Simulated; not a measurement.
## ZnS, response to strain

Start from ZnS in the wurtzite structure (space group P6_3mc, No. 186; a = 3.782 Å, c = 6.208 Å). Axes: x lies along a and z along c of the hexagonal cell.

Strains are applied to the cell and any free atomic positions relax.

Method: PBEsol/PAW, no SOC.

Notes on the quantities. energy relative to the base: free energy F.

| uniaxial strain ε_zz (%) | energy relative to the base (meV/atom) |
|---|---|
| -3 | 8.4 |
| -2.4 | 5.3 |
| -1.8 | ? |
| -1.2 | 1.3 |
| -0.6 | 0.3 |
| 0 | 0.0 |

### Question
Fit ΔE = Aε² + Bε³ (ε in %) to the rows shown and predict the withheld row.

### Answer
Least squares on the printed values gives A = 0.871 and B = -0.021 meV/atom (largest residual 0.0 meV/atom); this predicts 2.9 meV/atom, and the run gives 3.0 meV/atom, in agreement.

No phonon test of stability was made.
